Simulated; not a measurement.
The reference is AlAs in the zinc blende structure (space group F-43m, No. 216; a = 5.6747 Å).

Levels (PAW): PBEsol (420 eV, no spin-orbit coupling); r2SCAN (500 eV, without spin-orbit coupling).

Its gap is 1.34 eV with PBEsol and 1.81 eV with r2SCAN.

It is then changed as follows: B takes the place of Al on all its sites, then cell and atoms are relaxed.

With PBEsol the gap becomes 1.08 eV.

Q: If the r2SCAN correction stayed the same, what would the r2SCAN gap be, and what does the r2SCAN run give?

A: A rigid correction of +0.47 eV gives 1.55 eV. The r2SCAN run gives 1.37 eV, so the correction itself changes by -0.18 eV.

Single points use the geometry relaxed with PBEsol. Whether these cells are dynamically stable was not tested.
